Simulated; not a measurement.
Ir: response to strain

Base system: Ir in the fcc (Cu type) structure (space group Fm-3m, No. 225; a = 3.8450 Å; relaxed with 0.1 eV smearing). Axes: x, y, z lie along the cube axes.

Strains are applied to the cell and any free atomic positions relax.

All numbers come from r2SCAN (PAW; 500 eV plane waves; scalar-relativistic without spin-orbit coupling).

Notes on the quantities. energy relative to the base: free energy F; pressure: mean of the normal stresses, compression positive.

| variant | shortest interatomic distance | energy relative to the base | pressure |
|---|---|---|---|
| base | 2.719 Å | 0 meV/atom | 0.0 GPa |
| tensor shear ε_xy = +1.14 % | 2.688 Å | +6.4 meV/atom | 0.3 GPa |
| tensor shear ε_xy = +0.86 % | 2.695 Å | +3.6 meV/atom | 0.2 GPa |
| tensor shear ε_xy = +0.57 % | 2.703 Å | +1.6 meV/atom | 0.1 GPa |
| tensor shear ε_xy = +2.00 % | 2.664 Å | +20 meV/atom | 0.8 GPa |
| tensor shear ε_xy = +1.43 % | 2.680 Å | +10 meV/atom | 0.4 GPa |
| tensor shear ε_xy = +0.29 % | 2.711 Å | +0.4 meV/atom | 0.0 GPa |
| tensor shear ε_xy = +1.71 % | 2.672 Å | +14 meV/atom | 0.6 GPa |

No phonon test of stability was made. The final runs are not spin-polarised.
